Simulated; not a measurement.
The parent structure is V2O3 in the corundum structure (space group R-3c, No. 167; a = 4.973 Å, c = 14.009 Å (hexagonal axes); ferromagnetic).

Level of theory: plane-wave PAW DFT at the r2SCAN level (unnamed code 500 eV), no spin-orbit coupling.

One change was made to it. Results:

```
quantity                      base          after
-------------------  -------------  -------------
magnetic state       ferromagnetic  ferromagnetic
c/a ratio                    2.817          2.820
lattice parameter a        4.973 Å        4.937 Å
```

Which of these changes matches the shifts?
A. pressure 1.5 GPa
B. pressure 0.3 GPa
C. pressure 5 GPa

C, pressure 5 GPa. For comparison, the lattice parameter a in the other runs: pressure 0.3 GPa gives 4.971 Å; pressure 1.5 GPa gives 4.962 Å.

Other magnetic orders, which the real material may have, were not ruled out. Load acts through the strain it causes; cell and atoms are relaxed under it. Stability against distortions was not tested. No other phases were tried under pressure. No Hubbard U is applied, and correlation can decide whether such a compound is a metal.
